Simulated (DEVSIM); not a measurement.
Device: Ti/ZrO2/p-In0.53Ga0.47As capacitor, at 400 K.

```tsv
layer (left to right)	material	thickness (nm)	Na (cm⁻³)
1	ZrO2	2.50	-
2	In0.53Ga0.47As	13000	2e15
```

Metal gate on the left, work function 4.33 eV. Fixed charge at the semiconductor interface -5.3e10 cm⁻² (in units of +e); no interface traps.

This is a model device: material constants are rounded textbook-type values typed into the input, and sizes, dopings and lifetimes were drawn at random. Values at 300 K; Nc and Nv go as T^1.5, mobilities as T to minus their exponent, the gap by Varshni's rule with the affinity fixed.

```tsv
parameter	ZrO2	In0.53Ga0.47As
gap (eV)	5.7	0.74
affinity (eV)	2.6	4.51
permittivity	25	13.9
Nc (cm⁻³)	-	2.1e17
Nv (cm⁻³)	-	7.7e18
Varshni α (eV/K)	-	0.00035
Varshni β (K)	-	190
```

Simulated with DEVSIM: 1D Poisson equation in equilibrium, Boltzmann statistics, complete ionisation; no quantum confinement or tunnelling. Metal contacts follow the ideal Schottky-Mott rule: no Fermi-level pinning, no interface dipoles.

Base results: threshold voltage (band bending 2φF) (V) -0.35; capacitance of the dielectric stack (μF/cm²) 8.85; minimum of the low-frequency capacitance (μF/cm²) 0.0435; flat-band voltage (V) -0.59.

What follows from this one change: gate work function 4.33 → 4.63 eV?

threshold voltage (band bending 2φF) -0.35 → -0.05 V; capacitance of the dielectric stack little changed (8.85 μF/cm²); minimum of the low-frequency capacitance little changed (0.0435 μF/cm²); flat-band voltage -0.59 → -0.29 V.

What follows from this one change: ZrO2 thickness 0.0025 → 0.0021 μm?

threshold voltage (band bending 2φF) little changed (-0.35 V); capacitance of the dielectric stack 8.85 → 10.5 μF/cm²; minimum of the low-frequency capacitance little changed (0.0436 μF/cm²); flat-band voltage little changed (-0.59 V).

What follows from this one change: fixed charge -5.3e+10 → -6.203e+12 cm^-2?

threshold voltage (band bending 2φF) -0.35 → -0.24 V; capacitance of the dielectric stack little changed (8.85 μF/cm²); minimum of the low-frequency capacitance little changed (0.0428 μF/cm²); flat-band voltage -0.59 → -0.48 V.
